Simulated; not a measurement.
**A computed series for hypothetical R-3m LuAgTe2: element substitutions**

Take LuAgTe₂ (space group R-3m, No. 166; a = 4.340 Å, c = 21.090 Å (hexagonal axes); a hypothetical phase, not in the database extracts checked) as the base.

Each row replaces one element on all its sites; cell and atoms are relaxed.

Method: PBE, no spin-orbit coupling.

Only one of these keeps a band gap. Which?
A) Ag → Pd
B) Te → Ga
C) Lu → Y

C, Lu → Y. Computed: Te → Ga: zero; Ag → Pd: zero; Lu → Y: 0.83 eV

Spin-orbit coupling, missing from the scalar runs, can matter with Te. Stability against distortions was not tested. As relaxed here, LuGa2Ag, LuPdTe2 and YAgTe2 are hypothetical phases, not in the database extracts checked. The final runs are not spin-polarised. An odd electron count without spin: LuPdTe2. LuGa2Ag changed shape or symmetry markedly on relaxing and may have left the parent's structure type. LuPdTe2 has a high density of states at the Fermi level and may be magnetic at this level.
